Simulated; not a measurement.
Adsorption energy and surface dipole of H on the 1x1 (110) surface of bcc W, one in a 1x1 cell, started at the site 'bridge W-W (span 2.8 Å)', worked from the runs' numbers; total energies count from the potentials' own zero.

Method: PBE (plane waves to 420 eV, PAW).

Slab: 4 W atoms (5 atoms with the H), 6.6 Å thick at the start under the adsorbate (thin: gaps and levels are the slab's own); k 12x12x1, smearing 0.1 eV, dipole-corrected; 2 atoms held, the rest relaxed; start symmetry kept, larger cells not searched; no spin, no spin-orbit, no U, no dispersion correction. At the end it is bonded to 2 W. In PBE this state lies 0.05 eV over the lowest of the starts that converged ('hollow W-W-W').

```json
[
 {"quantity": "slab with the adsorbate", "value": "-41552.931 eV"},
 {"quantity": "clean slab, same cell and mesh", "value": "-41536.375 eV"},
 {"quantity": "reference, ½ H2(g)", "value": "-15.872 eV"},
 {"quantity": "area of the cell", "value": "7.17 Å²"},
 {"quantity": "change of the step from the bottom to the top vacuum level", "value": "0.172 eV"}
]
```

### Question
What is the adsorption energy against this reference?

### Answer
E(slab + adsorbate) − E(slab) − E(reference) = -0.68 eV, so in this state the adsorbate is more stable than in the reference, at a coverage of 13.95 a nm².
